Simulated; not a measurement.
PBE against PBEsol: PtAs2, biaxial strain −4.45 %, plane normal [001], relaxed out of plane

The reference is PtAs2 (space group Pa-3, No. 205; a = 6.0584 Å). Axes: x, y, z lie along the cube axes.

(Cell as relaxed with PBE.)

Levels (PAW, earlier PAW set): PBE (420 eV, no spin-orbit coupling); PBEsol (420 eV, no spin-orbit coupling).

Each level relaxes its own structure.

| base | PBE | PBEsol |
|---|---|---|
| volume per atom | 18.53 Å³ | 17.82 Å³ |
| lattice parameter a | 11.449 bohr | 11.301 bohr |

One thing is altered: compressive biaxial strain of 4.45 % in the plane normal to [001], as in epitaxy on a mismatched substrate; the out-of-plane cell vector and the atoms relax.

```tsv
quantity	PBE	PBEsol
energy relative to the base (free energy F)	+84 meV/atom	?
mean in-plane stress (compression positive)	+17.5 GPa	?
shortest interatomic distance	4.544 bohr	?
ratio −ε⊥/ε∥	0.49	?
```

### Question
Given the PBE results, estimate those of PBEsol.

### Answer

- energy relative to the base (free energy F), PBEsol: +90 meV/atom
- mean in-plane stress (compression positive), PBEsol: +19.4 GPa
- shortest interatomic distance, PBEsol: 4.501 bohr
- ratio −ε⊥/ε∥, PBEsol: 0.52

PBE's energy relative to the base lies 5.9 meV/atom below PBEsol's; PBE's in-plane stress lies 1.9 GPa below PBEsol's; PBE's shortest interatomic distance lies 0.0437 bohr above PBEsol's (1.0 %); PBE's ratio −ε⊥/ε∥ lies 0.03 below PBEsol's. Neither level is exact; PBEsol is the comparison here, not a measurement.

No phonon test of stability was made.
